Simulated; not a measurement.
## CsPbCl3: pressure series

The parent structure is CsPbCl₃ in the cubic perovskite structure (space group Pm-3m, No. 221; a = 5.6188 Å).

Cell and atoms are relaxed at each pressure.

Levels (PAW): PBEsol (420 eV, scalar-relativistic without spin-orbit coupling); r2SCAN (500 eV, scalar-relativistic without spin-orbit coupling).

Band gaps by level, all at the geometries relaxed with PBEsol:

```tsv
case	PBEsol	r2SCAN
base	1.83 eV	2.33 eV
pressure −1 GPa	2.02 eV	2.52 eV
pressure 1.8 GPa	1.53 eV	2.00 eV
pressure 4.2 GPa	1.17 eV	1.62 eV
pressure 9 GPa	0.56 eV	0.96 eV
pressure 18 GPa	zero	zero
pressure 30 GPa	zero	zero
pressure 45 GPa	zero	zero
```

Single points use the geometry relaxed with PBEsol. A case with no gap was solved on a k-mesh chosen for an insulator, which is coarse for it. Spin-orbit coupling, missing from the scalar runs, can matter with Pb. Load acts through the strain it causes; cell and atoms are relaxed under it. Stability against distortions was not tested. No other phases were tried under pressure. The final runs are not spin-polarised. Many cubic perovskites are stable only at high temperature; tilts and polar distortions were not tested. This is not the structure that CsPbCl3 has at room temperature and ambient pressure. The zero or small gap of CsPbCl3 under pressure 18 GPa, CsPbCl3 under pressure 30 GPa and CsPbCl3 under pressure 45 GPa can change with the level of theory.
